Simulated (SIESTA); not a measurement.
SIESTA run on ZnGa₂O₄ (Fd-3m, 14 atoms in the cell): self-consistent single point.

Method: GGA PBE, numerical atomic orbitals TZP, PseudoDojo PBE standard norm-conserving potentials (rewritten from UPF to PSML) in SIESTA.

```
CELL_PARAMETERS angstrom
      0.00000     4.24039     4.24039
      4.24039     0.00000     4.24039
      4.24039     4.24039     0.00000
ATOMIC_POSITIONS crystal
  Zn 0.00000 0.00000 0.00000
  Zn 0.25000 0.25000 0.25000
  Ga 0.62500 0.12500 0.62500
  Ga 0.12500 0.62500 0.62500
  Ga 0.62500 0.62500 0.12500
  Ga 0.62500 0.62500 0.62500
  O  0.38700 0.83900 0.38700
  O  0.41100 0.86300 0.86300
  O  0.38700 0.38700 0.83900
  O  0.86300 0.41100 0.86300
  O  0.38700 0.38700 0.38700
  O  0.86300 0.86300 0.86300
  O  0.83900 0.38700 0.38700
  O  0.86300 0.86300 0.41100
```

Reference input (self-consistent single point, DFT, GGA PBE, numerical atomic orbitals TZP, PseudoDojo PBE standard norm-conserving potentials (rewritten from UPF to PSML)): XC.functional = GGA; XC.authors = PBE; potentials = PseudoDojo PBE standard; PAO.BasisSize = TZP; PAO.EnergyShift = 0.01 Ry; MeshCutoff = 400 Ry; kgrid.MonkhorstPack = 7 7 7; OccupationFunction = MP; OccupationMPOrder = 0; ElectronicTemperature = 50 meV; MaxSCFIterations = 150; SCF.Mixer.Method = Pulay. This run's input differs from it in these lines:

```diff
@@ -41,5 +41,5 @@
 %block kgrid.MonkhorstPack
-    7   0   0  0.0
-    0   7   0  0.0
-    0   0   7  0.0
+    7   0   0  0.5
+    0   7   0  0.5
+    0   0   7  0.5
 %endblock kgrid.MonkhorstPack
```

The program printed (abridged):

```
        iscf     Eharris(eV)        E_KS(eV)     FreeEng(eV)     dDmax    Ef(eV) dHmax(eV)
   scf:    1   -22868.857401   -23154.332763   -23154.368063  1.637819 -0.552321 61.278467
   scf:    2   -23318.700448   -23297.226825   -23297.226825  0.922004 -5.551745  6.729277
   scf:    3   -23300.529491   -23299.057664   -23299.057664  0.066002 -4.653020  3.166751
   scf:    4   -23299.932612   -23299.649579   -23299.649579  0.065244 -3.846366  0.595022
   scf:    5   -23299.687176   -23299.670677   -23299.670677  0.016860 -3.928465  0.114876
   scf:    6   -23299.671381   -23299.671102   -23299.671102  0.001430 -3.934129  0.112410
   scf:    7   -23299.671061   -23299.671275   -23299.671275  0.004235 -3.984262  0.054697
   scf:    8   -23299.671453   -23299.671409   -23299.671409  0.001196 -3.972013  0.004039
   scf:    9   -23299.671413   -23299.671411   -23299.671411  0.000103 -3.971391  0.001530
   scf:   10   -23299.671412   -23299.671411   -23299.671411  0.000049 -3.970981  0.000296
SCF Convergence by DM+H criterion
max |DM_out - DM_in|         :     0.0000489489
max |H_out - H_in|      (eV) :     0.0002955719
SCF cycle converged after 10 iterations

Using DM_out to compute the final energy and forces

siesta: E_KS(eV) =           -23299.6714

siesta: E_KS - E_eggbox =    -23299.6714

siesta: Atomic forces (eV/Ang):
     1   -0.000212   -0.000212   -0.000212
     2    0.000212    0.000212    0.000212
     3   -0.000000   -0.000000    0.000000
     4   -0.000000   -0.000000   -0.000000
     5   -0.000000    0.000000   -0.000000
     6   -0.000000    0.000000    0.000000
     7    0.063418   -0.063176    0.063418
     8    0.063175   -0.063418   -0.063418
     9    0.063418    0.063418   -0.063176
    10   -0.063418    0.063176   -0.063418
    11   -0.064004   -0.064004   -0.064004
   [... lines left out ...]
siesta: FreeEng =    -23299.671411
siesta: Cell volume =        152.491688 Ang**3
siesta:         -18.20343000        -23.33107901  kBar
   [... lines left out ...]
     3     0.290637   12.709363  Ga
     4     0.290637   12.709363  Ga
     5     0.290637   12.709363  Ga
     6     0.290756   12.709244  Ga
     7    -0.428573    6.428573  O
     8    -0.428573    6.428573  O
     9    -0.428573    6.428573  O
    10    -0.428573    6.428573  O
    11    -0.428551    6.428551  O
    12    -0.428551    6.428551  O
    13    -0.428573    6.428573  O
    14    -0.428573    6.428573  O
 Total    -0.000000
```

The run converged in 10 iterations. Against the reference run the free energy stays essentially unchanged (within 1 meV/atom), the pressure stays at -1.82 GPa, the largest force stays at 0.111 eV/Å and the gap on the mesh goes from 2.293 to 2.434 eV.

The starting cell has typed, rounded lattice constants, without a prior relaxation at this level. Its lattice was rescaled by a random factor within 2.5 % of one. Values carry the incompleteness of an atom-centred basis. Another mesh or the band path of this cell gives a smaller gap, so this value is not converged in the mesh.

Cost on one core of a shared machine: roughly 4 min.
